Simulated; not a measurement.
Defect: interstitial H in Al2ZnSe4 (I-4), charge state +1. Calculation: PBE, PAW (plane waves to 420 eV).

56-site cell at the relaxed PBE lattice, the Γ point alone, smearing 0.01 eV, spin-restricted, no finite-size correction. Static, classical nuclei. The charge state is imposed; whether it is stable for some Fermi level was not computed. Sites that were not tried may lie lower.

One image of a converged migration path:

```yaml
crystal:
  lattice:
    - [11.25226, 0.00000, 0.00000]
    - [0.00000, 11.25226, 0.00000]
    - [0.00000, 0.00000, 10.98356]
  atoms:
    - { symbol: Al, position: [0.26006, 0.99423, 0.23230] }
    - { symbol: Al, position: [0.24952, 0.50062, 0.24873] }
    - { symbol: Al, position: [0.74737, 0.99896, 0.24846] }
    - { symbol: Al, position: [0.75059, 0.49980, 0.24702] }
    - { symbol: Al, position: [0.24988, 0.25095, 0.99628] }
    - { symbol: Al, position: [0.25042, 0.74648, 0.99673] }
    - { symbol: Al, position: [0.75055, 0.24896, 0.00113] }
    - { symbol: Al, position: [0.74916, 0.74927, 0.99870] }
    - { symbol: Zn, position: [0.99866, 0.99932, 0.99818] }
    - { symbol: Zn, position: [0.99893, 0.49896, 0.00014] }
    - { symbol: Zn, position: [0.50175, 0.99780, 0.99579] }
    - { symbol: Zn, position: [0.50092, 0.50021, 0.99836] }
    - { symbol: Se, position: [0.37927, 0.13449, 0.12693] }
    - { symbol: Se, position: [0.37539, 0.63014, 0.13046] }
    - { symbol: Se, position: [0.87592, 0.12897, 0.13281] }
    - { symbol: Se, position: [0.87560, 0.63145, 0.13039] }
    - { symbol: Se, position: [0.38357, 0.37567, 0.36643] }
    - { symbol: Se, position: [0.37905, 0.87645, 0.36804] }
    - { symbol: Se, position: [0.88122, 0.37430, 0.36730] }
    - { symbol: Se, position: [0.87680, 0.87156, 0.36734] }
    - { symbol: Se, position: [0.12546, 0.36682, 0.13194] }
    - { symbol: Se, position: [0.12529, 0.86723, 0.12812] }
    - { symbol: Se, position: [0.62458, 0.36877, 0.13070] }
    - { symbol: Se, position: [0.62317, 0.86763, 0.13028] }
    - { symbol: Se, position: [0.13468, 0.10575, 0.38516] }
    - { symbol: Se, position: [0.11789, 0.62554, 0.36622] }
    - { symbol: Se, position: [0.61763, 0.12618, 0.36604] }
    - { symbol: Se, position: [0.61950, 0.62511, 0.36531] }
    - { symbol: Al, position: [0.99877, 0.24880, 0.75215] }
    - { symbol: Al, position: [0.99886, 0.74704, 0.75082] }
    - { symbol: Al, position: [0.50339, 0.24979, 0.75230] }
    - { symbol: Al, position: [0.49906, 0.74974, 0.74881] }
    - { symbol: Al, position: [0.98317, 0.99169, 0.50875] }
    - { symbol: Al, position: [0.99740, 0.50253, 0.49796] }
    - { symbol: Al, position: [0.50028, 0.00159, 0.49842] }
    - { symbol: Al, position: [0.50192, 0.50230, 0.49844] }
    - { symbol: Zn, position: [0.27080, 0.27259, 0.52307] }
    - { symbol: Zn, position: [0.24759, 0.74953, 0.49834] }
    - { symbol: Zn, position: [0.74642, 0.25259, 0.49738] }
    - { symbol: Zn, position: [0.74595, 0.74771, 0.50083] }
    - { symbol: Se, position: [0.12022, 0.38433, 0.63378] }
    - { symbol: Se, position: [0.12174, 0.88049, 0.63099] }
    - { symbol: Se, position: [0.62489, 0.38214, 0.63105] }
    - { symbol: Se, position: [0.62345, 0.88150, 0.63034] }
    - { symbol: Se, position: [0.13109, 0.12332, 0.86704] }
    - { symbol: Se, position: [0.13097, 0.62123, 0.86690] }
    - { symbol: Se, position: [0.63404, 0.12324, 0.86803] }
    - { symbol: Se, position: [0.63066, 0.62463, 0.86646] }
    - { symbol: Se, position: [0.37653, 0.11869, 0.63559] }
    - { symbol: Se, position: [0.37426, 0.62000, 0.62837] }
    - { symbol: Se, position: [0.86887, 0.12223, 0.63288] }
    - { symbol: Se, position: [0.87247, 0.61799, 0.63164] }
    - { symbol: Se, position: [0.36979, 0.37579, 0.86627] }
    - { symbol: Se, position: [0.36762, 0.87439, 0.86659] }
    - { symbol: Se, position: [0.86831, 0.37437, 0.86932] }
    - { symbol: Se, position: [0.86882, 0.87414, 0.86756] }
    - { symbol: H, position: [0.08192, 0.21678, 0.33755] }
```
Cell charge +1.

Task: Which atoms (counted from 1) feel the largest forces?

Result: 
```csv
atom,element,Fx,Fy,Fz (eV/Å)
25,Se,0.45,0.16,0.46
57,H,-0.35,-0.10,-0.36
37,Zn,-0.10,-0.15,-0.10
18,Se,-0.04,0.03,0.01
1,Al,-0.05,0.01,0.00
49,Se,0.04,0.00,0.03
22,Se,-0.04,-0.01,-0.02
20,Se,0.01,0.01,-0.03
```
